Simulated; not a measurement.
The parent structure is LiH in the rock salt structure (space group Fm-3m, No. 225; a = 4.007 Å). Axes: x, y, z lie along the cube axes.

All numbers come from PBE, no spin-orbit coupling.

Strains are applied to the cell and any free atomic positions relax; under biaxial strain the out-of-plane vector relaxes too.

One change was made to it. Results:

```csv
quantity,base,after
electron mass,"0.12 mₑ along k, 1.0 mₑ across (at X)","0.13 mₑ along k, 1.0 mₑ across (at X)"
band gap,2.98 eV,3.06 eV
energy relative to the base (free energy F),0 meV/atom,+11 meV/atom
```

Problem. Which of these changes matches the shifts?
(A) biaxial strain +1.90 %, plane normal [001], relaxed out of plane
(B) uniaxial strain ε_yy = −2.18 %
(C) isotropic strain +3.85 %
(D) biaxial strain +1.80 %, plane normal [001], relaxed out of plane
(E) uniaxial strain ε_yy = −0.84 %

Solution. C, isotropic strain +3.85 %. For comparison, the band gap in the other runs: biaxial strain +1.80 %, plane normal [001], relaxed out of plane gives 2.79 eV; uniaxial strain ε_yy = −0.84 % gives 2.90 eV; biaxial strain +1.90 %, plane normal [001], relaxed out of plane gives 2.78 eV; uniaxial strain ε_yy = −2.18 % gives 2.76 eV.

Masses are band curvatures over ±0.01 Å⁻¹ around the edge. Along k means along the line from Γ to the band edge. No phonon test of stability was made.
